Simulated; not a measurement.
```xyz
5
Lattice="4.2458 0.0000 0.0000 0.0000 4.2458 0.0000 0.0000 0.0000 4.2173" Properties=species:S:1:pos:R:3 pbc="T T T"
Ba     0.0000     0.0000     0.0000
Zr     2.1229     2.1229     2.1086
O      0.0000     2.1229     2.1086
O      2.1229     2.1229     0.0000
O      2.1229     0.0000     2.1086
```

No spin polarisation.

Method: PBE, PAW, cutoff 420 eV, no spin-orbit coupling. k-mesh 8×8×8 (Γ-centred); smearing 0.05 eV (Fermi–Dirac).

Problem. Predict the gap character.

Solution. Indirect, A → Γ.

Problem. What is the computed band gap?

Solution. 3.14 eV.

Problem. Predict the space group.

Solution. P4/mmm (No. 123).

The cells carry an imposed strain or load. Stability against distortions was not tested. The cell was made from BaZrO₃ in the cubic perovskite structure (space group Pm-3m, No. 221) by this change: biaxial strain +0.44 %, plane normal [001], relaxed out of plane.
